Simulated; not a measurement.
Time series of an NVE run of composition Si7Ge, cell Si56Ge8, melted well above this temperature first [in the run: it was liquid; density 2.86 g/cm³]. Level of theory: PBE (plane waves, PAW). Free energies are counted from the first row's. On the run's last frame a denser k-mesh moved the forces by 0.091 eV/Å rms, the static pressure by 0.08 GPa and the free energy by 7 meV/atom, which is about how far such values are converged.

```json
[
 {"t (fs)": "0.0", "F − F0 (eV)": "0.000", "E_kin (eV)": "15.246", "P (GPa)": "-1.06"},
 {"t (fs)": "90.0", "F − F0 (eV)": "-0.793", "E_kin (eV)": "16.034", "P (GPa)": "1.00"},
 {"t (fs)": "180.0", "F − F0 (eV)": "-0.153", "E_kin (eV)": "15.401", "P (GPa)": "-0.03"},
 {"t (fs)": "270.0", "F − F0 (eV)": "-0.155", "E_kin (eV)": "15.398", "P (GPa)": "-1.13"},
 {"t (fs)": "360.0", "F − F0 (eV)": "-0.377", "E_kin (eV)": "15.622", "P (GPa)": "0.05"},
 {"t (fs)": "450.0", "F − F0 (eV)": "0.187", "E_kin (eV)": "15.060", "P (GPa)": "1.29"},
 {"t (fs)": "540.0", "F − F0 (eV)": "0.237", "E_kin (eV)": "15.008", "P (GPa)": "0.34"},
 {"t (fs)": "630.0", "F − F0 (eV)": "-0.144", "E_kin (eV)": "15.385", "P (GPa)": "2.02"},
 {"t (fs)": "720.0", "F − F0 (eV)": "-0.812", "E_kin (eV)": "16.058", "P (GPa)": "-1.11"},
 {"t (fs)": "810.0", "F − F0 (eV)": "1.753", "E_kin (eV)": "13.497", "P (GPa)": "-0.20"},
 {"t (fs)": "900.0", "F − F0 (eV)": "0.507", "E_kin (eV)": "14.742", "P (GPa)": "1.00"},
 {"t (fs)": "990.0", "F − F0 (eV)": "0.958", "E_kin (eV)": "14.290", "P (GPa)": "2.13"},
 {"t (fs)": "1080.0", "F − F0 (eV)": "-1.185", "E_kin (eV)": "16.428", "P (GPa)": "0.66"},
 {"t (fs)": "1170.0", "F − F0 (eV)": "-0.063", "E_kin (eV)": "15.304", "P (GPa)": "0.39"},
 {"t (fs)": "1260.0", "F − F0 (eV)": "0.733", "E_kin (eV)": "14.518", "P (GPa)": "0.73"},
 {"t (fs)": "1350.0", "F − F0 (eV)": "0.035", "E_kin (eV)": "15.210", "P (GPa)": "0.57"},
 {"t (fs)": "1440.0", "F − F0 (eV)": "1.859", "E_kin (eV)": "13.387", "P (GPa)": "0.84"},
 {"t (fs)": "1530.0", "F − F0 (eV)": "-0.256", "E_kin (eV)": "15.501", "P (GPa)": "-0.95"},
 {"t (fs)": "1620.0", "F − F0 (eV)": "0.708", "E_kin (eV)": "14.541", "P (GPa)": "-0.19"},
 {"t (fs)": "1710.0", "F − F0 (eV)": "0.656", "E_kin (eV)": "14.588", "P (GPa)": "1.08"},
 {"t (fs)": "1800.0", "F − F0 (eV)": "-1.202", "E_kin (eV)": "16.447", "P (GPa)": "1.31"},
 {"t (fs)": "1890.0", "F − F0 (eV)": "-0.881", "E_kin (eV)": "16.130", "P (GPa)": "0.58"},
 {"t (fs)": "1980.0", "F − F0 (eV)": "0.497", "E_kin (eV)": "14.757", "P (GPa)": "0.98"},
 {"t (fs)": "2070.0", "F − F0 (eV)": "1.865", "E_kin (eV)": "13.384", "P (GPa)": "0.49"},
 {"t (fs)": "2160.0", "F − F0 (eV)": "1.200", "E_kin (eV)": "14.047", "P (GPa)": "0.62"},
 {"t (fs)": "2250.0", "F − F0 (eV)": "0.435", "E_kin (eV)": "14.815", "P (GPa)": "2.21"},
 {"t (fs)": "2340.0", "F − F0 (eV)": "0.272", "E_kin (eV)": "14.981", "P (GPa)": "0.35"},
 {"t (fs)": "2430.0", "F − F0 (eV)": "-0.867", "E_kin (eV)": "16.114", "P (GPa)": "0.15"},
 {"t (fs)": "2520.0", "F − F0 (eV)": "0.903", "E_kin (eV)": "14.347", "P (GPa)": "1.07"},
 {"t (fs)": "2610.0", "F − F0 (eV)": "-0.105", "E_kin (eV)": "15.355", "P (GPa)": "-0.89"},
 {"t (fs)": "2700.0", "F − F0 (eV)": "0.363", "E_kin (eV)": "14.888", "P (GPa)": "0.33"},
 {"t (fs)": "2790.0", "F − F0 (eV)": "0.240", "E_kin (eV)": "15.006", "P (GPa)": "-0.35"},
 {"t (fs)": "2880.0", "F − F0 (eV)": "0.003", "E_kin (eV)": "15.242", "P (GPa)": "-0.37"},
 {"t (fs)": "2970.0", "F − F0 (eV)": "1.193", "E_kin (eV)": "14.053", "P (GPa)": "0.17"},
 {"t (fs)": "3060.0", "F − F0 (eV)": "1.631", "E_kin (eV)": "13.621", "P (GPa)": "1.51"},
 {"t (fs)": "3150.0", "F − F0 (eV)": "2.138", "E_kin (eV)": "13.109", "P (GPa)": "0.43"},
 {"t (fs)": "3240.0", "F − F0 (eV)": "0.805", "E_kin (eV)": "14.442", "P (GPa)": "-0.67"},
 {"t (fs)": "3330.0", "F − F0 (eV)": "3.267", "E_kin (eV)": "11.987", "P (GPa)": "0.94"},
 {"t (fs)": "3420.0", "F − F0 (eV)": "0.476", "E_kin (eV)": "14.777", "P (GPa)": "-1.25"},
 {"t (fs)": "3510.0", "F − F0 (eV)": "1.530", "E_kin (eV)": "13.723", "P (GPa)": "-0.20"},
 {"t (fs)": "3600.0", "F − F0 (eV)": "2.127", "E_kin (eV)": "13.124", "P (GPa)": "1.29"},
 {"t (fs)": "3690.0", "F − F0 (eV)": "1.428", "E_kin (eV)": "13.821", "P (GPa)": "1.82"},
 {"t (fs)": "3780.0", "F − F0 (eV)": "0.734", "E_kin (eV)": "14.516", "P (GPa)": "1.21"},
 {"t (fs)": "3870.0", "F − F0 (eV)": "-0.005", "E_kin (eV)": "15.250", "P (GPa)": "1.15"},
 {"t (fs)": "3960.0", "F − F0 (eV)": "2.222", "E_kin (eV)": "13.033", "P (GPa)": "0.81"},
 {"t (fs)": "4050.0", "F − F0 (eV)": "2.818", "E_kin (eV)": "12.431", "P (GPa)": "2.53"},
 {"t (fs)": "4140.0", "F − F0 (eV)": "-1.372", "E_kin (eV)": "16.622", "P (GPa)": "-0.23"},
 {"t (fs)": "4230.0", "F − F0 (eV)": "1.444", "E_kin (eV)": "13.814", "P (GPa)": "-0.03"},
 {"t (fs)": "4320.0", "F − F0 (eV)": "0.389", "E_kin (eV)": "14.859", "P (GPa)": "0.43"},
 {"t (fs)": "4410.0", "F − F0 (eV)": "0.975", "E_kin (eV)": "14.279", "P (GPa)": "0.30"},
 {"t (fs)": "4500.0", "F − F0 (eV)": "0.608", "E_kin (eV)": "14.643", "P (GPa)": "1.35"},
 {"t (fs)": "4590.0", "F − F0 (eV)": "1.979", "E_kin (eV)": "13.279", "P (GPa)": "1.83"},
 {"t (fs)": "4680.0", "F − F0 (eV)": "-0.856", "E_kin (eV)": "16.098", "P (GPa)": "0.71"},
 {"t (fs)": "4770.0", "F − F0 (eV)": "1.098", "E_kin (eV)": "14.152", "P (GPa)": "1.00"},
 {"t (fs)": "4860.0", "F − F0 (eV)": "-1.086", "E_kin (eV)": "16.330", "P (GPa)": "-1.01"},
 {"t (fs)": "4950.0", "F − F0 (eV)": "0.402", "E_kin (eV)": "14.850", "P (GPa)": "-0.39"},
 {"t (fs)": "5040.0", "F − F0 (eV)": "-0.566", "E_kin (eV)": "15.815", "P (GPa)": "-0.52"},
 {"t (fs)": "5130.0", "F − F0 (eV)": "0.287", "E_kin (eV)": "14.961", "P (GPa)": "0.58"},
 {"t (fs)": "5220.0", "F − F0 (eV)": "-0.043", "E_kin (eV)": "15.297", "P (GPa)": "0.34"},
 {"t (fs)": "5310.0", "F − F0 (eV)": "0.046", "E_kin (eV)": "15.206", "P (GPa)": "0.86"},
 {"t (fs)": "5400.0", "F − F0 (eV)": "-0.492", "E_kin (eV)": "15.739", "P (GPa)": "0.63"},
 {"t (fs)": "5490.0", "F − F0 (eV)": "-1.250", "E_kin (eV)": "16.497", "P (GPa)": "0.00"},
 {"t (fs)": "5580.0", "F − F0 (eV)": "0.992", "E_kin (eV)": "14.259", "P (GPa)": "-0.09"},
 {"t (fs)": "5670.0", "F − F0 (eV)": "1.655", "E_kin (eV)": "13.601", "P (GPa)": "0.04"},
 {"t (fs)": "5760.0", "F − F0 (eV)": "-0.181", "E_kin (eV)": "15.430", "P (GPa)": "-0.29"},
 {"t (fs)": "5850.0", "F − F0 (eV)": "-0.821", "E_kin (eV)": "16.067", "P (GPa)": "0.47"},
 {"t (fs)": "5940.0", "F − F0 (eV)": "1.233", "E_kin (eV)": "14.015", "P (GPa)": "0.43"},
 {"t (fs)": "6030.0", "F − F0 (eV)": "0.549", "E_kin (eV)": "14.698", "P (GPa)": "0.45"}
]
```

Task: Estimate the mean temperature and pressure of the run and judge its energy conservation.

Result: With 3N − 3 = 189 degrees of freedom, T = 2⟨E_kin⟩/((3N − 3)k_B) = 1824 ± 16 K over all steps; mean pressure 0.40 ± 0.13 GPa; F + E_kin drifts by 0.00 meV/atom per ps, negligible against the kinetic energy.
